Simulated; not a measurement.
Consider a (110) superlattice of 7 layers of GaAs and 13 of MgS (both in the zinc blende type), in-plane lattice that of Ge; the cell holds Ga7As7Mg13S13 (MgS held in this type, which need not be the stable form); the substrate's cell, relaxed on its own mesh, departs from cubic by 0.3 %. Offsets are the edge of MgS less that of GaAs.

Values marked by level come from PBE (plane waves to 420 eV, PAW); HSE06 (plane waves to 420 eV, PAW); HSE06 with spin-orbit coupling (plane waves to 420 eV, PAW). Geometries and values that name no level are of the first. Values not marked SOC have no spin–orbit coupling; PBE gaps are too small against experiment. Its k-point mesh 8×6×1, Fermi–Dirac width 0.01 eV. HSE06 ran on meshes of its own (4×3×1, 5×4×5); its edges and gaps are taken over the mesh and over extra points off it, mostly where PBE has its edges.

### Question
Predict its period, gap and band alignment.

### Answer
```
Item                                                                                               Result
------------------------------------------------------------------------  -------------------------------
period                                                                                            40.20 Å
in-plane lattice vector                                                                           4.078 Å
strain of bulk GaAs held on this lattice, in plane and along the normal   +0.37 and +0.09 %, then -0.12 %
strain of bulk MgS held on this lattice, in plane and along the normal    +1.20 and +0.92 %, then -0.86 %
PBE gap of the superlattice over the mesh and listed points off it                                0.67 eV
HSE06 gap of the superlattice over the mesh and listed points off it                              1.45 eV
HSE06+SOC gap of the superlattice over the mesh and listed points off it                          1.39 eV
valence offset, MgS less GaAs (PBE)                                                              -2.05 eV
valence offset, MgS less GaAs (HSE06 edges on the PBE line-up)                                   -2.38 eV
```
